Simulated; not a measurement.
A structure of PbI2 on PbI2 (PbI2 octahedral (1T); facing atoms over hollows or bridges) off equilibrium:

```
CELL_PARAMETERS angstrom
      4.55003     0.00000     0.00000
     -2.27502     3.94044     0.00000
      0.00000     0.00000    28.78000
ATOMIC_POSITIONS crystal
  I  0.66667 0.33333 0.31272
  Pb 0.00000 0.00000 0.37769
  I  0.33333 0.66667 0.44267
  I  0.66667 0.66667 0.55733
  Pb 0.33333 0.00000 0.62231
  I  0.00000 0.33333 0.68728
```

Computed with PBE+D3(BJ) (plane waves to 420 eV, PAW). No spin–orbit coupling. Its k-point mesh 9×9×1, Fermi–Dirac width 0.01 eV. A dipole correction is on.

**Question.** What forces act on the atoms (eV/Å, in the order given)?

**Answer.** 
```tsv
atom	Fx	Fy	Fz
I1	-0.015	0.004	-0.121
Pb2	0.018	-0.008	-0.008
I3	-0.161	0.004	-0.096
I4	0.161	0.004	0.096
Pb5	-0.018	-0.008	0.009
I6	0.015	0.004	0.121
```
